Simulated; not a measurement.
TiSi2: element substitutions

Start from TiSi2 (space group Fddd, No. 70; a = 4.7601 Å, b = 8.1802 Å, c = 8.4994 Å).

Each row replaces one element on all its sites; cell and atoms are relaxed.

Computed with plane-wave PAW DFT at the PBEsol level (unnamed code 420 eV), spin-orbit coupling left out, earlier PAW set.

Base values:

| Item | Value |
|---|---|
| Shortest interatomic distance | 2.516 Å |

Q: The aim is a shortest interatomic distance between 1.465 Å and 1.541 Å. Which of these changes reaches it?
A) Ti → Ca
B) Si → C
C) Si → Ru

A: B, Si → C. It gives 1.510 Å; Ti → Ca gives 2.322 Å; Si → Ru gives 2.539 Å. Changes not listed may reach it too

Whether these cells are dynamically stable was not tested. As relaxed here, TiC2, CaSi2 and TiRu2 are hypothetical phases, not in the database extracts checked. The final runs are not spin-polarised. TiC2 changed shape or symmetry markedly on relaxing and may have left the parent's structure type.
